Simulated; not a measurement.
Take TiC in the rock salt structure (space group Fm-3m, No. 225; a = 4.2934 Å; relaxed with 0.1 eV smearing) as the base. Axes: x, y, z lie along the cube axes.

The values are results of Kohn–Sham DFT with the PBEsol functional, run with PAW and 420 eV plane waves, no spin-orbit coupling, not measurements.

A first run, uniaxial strain ε_zz = −1.73 %, gives secant values C11 ≈ 610 GPa and C12 ≈ 130 GPa from its stress. A second run applies isotropic strain −1.24 %.

Task: What does linear elasticity predict for the bulk modulus −ΔP/(ΔV/V₀) in the second run, and what does the run give?

Result: Linear elasticity: (C11 + 2 C12)/3 = 290 GPa. The run gives 290 GPa; any difference comes from nonlinear terms at these strains and numerical noise.

Each relaxation kept the symmetry of its starting cell; stability was not tested. No spin polarisation for TiC.
